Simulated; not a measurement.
Cell and atoms of amorphous Ga24O38Ti:

```
CELL_PARAMETERS angstrom
      9.19925     0.01062     0.03777
      0.01062     9.36745     0.11093
      0.03777     0.11093     9.11656
ATOMIC_POSITIONS crystal
  Ga 0.32278 0.97002 0.18564
  Ga 0.14843 0.95575 0.84780
  Ga 0.42227 0.08673 0.89339
  Ga 0.71821 0.91166 0.94146
  Ga 0.80828 0.66570 0.10042
  Ga 0.40368 0.01485 0.55108
  Ga 0.45563 0.25142 0.34963
  Ga 0.06912 0.45794 0.24599
  Ga 0.69255 0.59495 0.46650
  Ga 0.61052 0.87135 0.29481
  Ga 0.94055 0.71210 0.74153
  Ga 0.42130 0.36129 0.68703
  Ga 0.77621 0.95686 0.59569
  Ga 0.31407 0.34607 0.05000
  Ga 0.63894 0.61857 0.80515
  Ga 0.71704 0.18530 0.11910
  Ga 0.99099 0.00470 0.13646
  Ga 0.06377 0.44270 0.58548
  Ga 0.31794 0.71321 0.91686
  Ga 0.94031 0.40080 0.95647
  Ga 0.77088 0.30775 0.71139
  Ga 0.37023 0.60312 0.25133
  Ga 0.35402 0.65633 0.57965
  Ga 0.83403 0.26291 0.39869
  O  0.77894 0.27475 0.94531
  O  0.60418 0.03511 0.82731
  O  0.13256 0.75780 0.82536
  O  0.44336 0.68650 0.75757
  O  0.29872 0.03599 0.72550
  O  0.60565 0.42857 0.74962
  O  0.11391 0.37733 0.06357
  O  0.63946 0.72140 0.98036
  O  0.48444 0.58512 0.43875
  O  0.88978 0.14985 0.23103
  O  0.36231 0.28640 0.86200
  O  0.46986 0.22542 0.55495
  O  0.73289 0.69634 0.63695
  O  0.64408 0.99688 0.13074
  O  0.97038 0.35811 0.74734
  O  0.26714 0.82743 0.52006
  O  0.88336 0.49057 0.16150
  O  0.73327 0.71066 0.29875
  O  0.26550 0.47794 0.62348
  O  0.31996 0.90290 0.98072
  O  0.88420 0.85023 0.06604
  O  0.06229 0.08287 0.96383
  O  0.64586 0.27884 0.28206
  O  0.16458 0.62422 0.30609
  O  0.80014 0.15675 0.57892
  O  0.35563 0.56481 0.04446
  O  0.42984 0.80134 0.24054
  O  0.59614 0.93403 0.49283
  O  0.38408 0.14759 0.09011
  O  0.86146 0.89848 0.77451
  O  0.03902 0.34055 0.41244
  O  0.78154 0.42462 0.51002
  O  0.94068 0.89867 0.47906
  O  0.36280 0.07277 0.35963
  O  0.34618 0.39160 0.25501
  O  0.13277 0.91658 0.25019
  O  0.02340 0.63967 0.56655
  O  0.86548 0.58650 0.88976
  Ti 0.09186 0.79503 0.42297
```

Methods: PBE, scalar-relativistic without spin-orbit coupling; r2SCAN, scalar-relativistic without spin-orbit coupling; HSE06, scalar-relativistic without spin-orbit coupling. Neutral PBE cell, which sets geometry, pressure and energy: sampling: a 2×2×2 Γ-centred mesh; Fermi-Dirac width 0.02 eV; no spin polarisation. Exact exchange is cut at the faces of this 9 Å cell, which leaves hybrid gaps a finite-size error.

The cell was made by melting and quenching with the CHGNet potential and then relaxed with DFT. O atoms were pushed apart during the dynamics, to hinder bonds among them. The hot cell started wider than the set density and was brought back towards it in steps. It is the lowest in DFT energy of 2 quenches. It is a model cell: composition and starting density were chosen by hand, and all elements were melted together. No dispersion term was used. The quench was far faster than any real one, so the model tends to hold more defects than a real film. One small periodic cell is one sample of the glass; other quenches scatter about these values. The volume was held where the preparation left it and the shape relaxed.

Problem. Give the pressure, the energy against reference phases and the spacing of the highest filled and lowest empty levels.

Solution. 
- Pressure on a 2×2×2 Γ-centred mesh = 0.7 kbar
- Largest force and stress component on that mesh (the relaxation ran on the zone centre alone) = 0.06 eV/Å and 0.1 GPa
- Energy relative to beta Ga2O3 + anatase TiO2 (lowest mix at this level among the phases computed, not always the ambient ones) = 0.120 eV/atom
- Level gap on a 2×2×2 Γ-centred mesh (PBE) = 1.84 eV
- Level gap at the zone centre (PBE) = 1.84 eV
- Level gap at the zone centre (r2SCAN) = 2.37 eV
- Level gap at the zone centre (HSE06) = 3.52 eV
- Distance between the nearest levels spread over more than a fifth of the atoms or a third of the atoms of their main element (six at least) (PBE, zone centre) = 2.20 eV

Problem. At PBE and the zone centre, how localised are the states just below and above the Fermi level (participation number: the atoms over which a state spreads)?

Solution. The highest filled state is spread over 3.7 atoms' worth, largest on O46, with weights by element (charge in smoothed Voronoi cells) O 0.95, Ga 0.05, Ti 0.00. The lowest empty state is spread over 59.2 atoms' worth, largest on Ga16, with weights by element (charge in smoothed Voronoi cells) O 0.53, Ga 0.46, Ti 0.01.

At PBE the levels at the filled edge of the gap are localised (band-tail or defect states), and the nearest spread-out levels lie 2.2 eV apart at the zone centre.

Bonds are counted up to Ga-Ga 2.68 Å, Ga-O 2.34 Å, Ga-Ti 2.90 Å, O-O 1.58 Å, O-Ti 2.49 Å, Ti-Ti 3.12 Å. Two cations that share two anions don't count as bonded, nor two that share one unless they lie closer than Ga-Ga 2.61 Å, Ga-Ti 2.82 Å, Ti-Ti 3.04 Å.

Added carriers, by PBE, scalar-relativistic without spin-orbit coupling on the zone centre alone. Charged cells keep the cell fixed and stand in a uniform background, with no image correction, at a width of 0.01 eV; where the count is odd the moment is locked at 1 μB, unless the neutral cell bore moments. Each starts from the undistorted neutral geometry alone. PBE's self-interaction favours spread-out carriers, so it can miss traps that a hybrid finds.

Problem. What happens at PBE when the cell takes an extra electron and the atoms relax?

Solution. Relaxation lowers the charged cell by 0.01 eV. The largest moves are O28 0.03 Å, Ga2 0.02 Å, O29 0.02 Å, O26 0.02 Å. The level that holds the added charge spreads over 59.1 atoms' worth, most on Ga16 (weight 0.03): a carrier spread over the cell. No bond crosses its cut-off with a change of over 0.15 Å (metal-metal contacts aside). Made neutral again at that geometry, the cell lies +0.01 eV from the neutral start.

Problem. What happens at PBE when the cell takes a hole and the atoms relax?

Solution. Relaxation lowers the charged cell by 0.12 eV. The largest moves are O53 0.17 Å, O45 0.13 Å, O35 0.09 Å, O58 0.09 Å. The level that was emptied spreads over 7.2 atoms' worth, most on O46 (weight 0.26): a partly localised carrier. No bond crosses its cut-off with a change of over 0.15 Å (metal-metal contacts aside). Made neutral again at that geometry, the cell lies +0.23 eV from the neutral start.
